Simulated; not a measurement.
Cr_Mg in rock-salt MgO (start: the Mg site; 64-site cell, 2×2×2 shifted sampling), O-rich (Δμ(Mg) = -5.37 eV, Δμ(Cr) = -5.71 eV, bounded by CrO2 (P4_2/mnm); only phases computed here count, gases as isolated molecules at 0 K). All values below come from PBE, PAW (plane waves to 420 eV). In charge state +1 (moment 3.0 μB) the formation energy is 0.25 eV with the Fermi level at the valence-band maximum; take the Fermi level 3.00 eV above it, where this charge is the stable one. The crystal has 5.20 × 10^22 Mg sites per cm³.

Problem. Estimate the equilibrium concentration at 1100 K in the dilute limit, leaving out vibrational entropy and degeneracy.

Solution. E_f = 0.25 + (+1)(3.0) = 3.25 eV; kT = 0.0948 eV; c = N exp(−E_f / kT) = 5.20 × 10^22 × exp(−34.3) ≈ 7 × 10^7 cm^-3. An error of 0.2 eV in E_f moves this by a factor of 8.
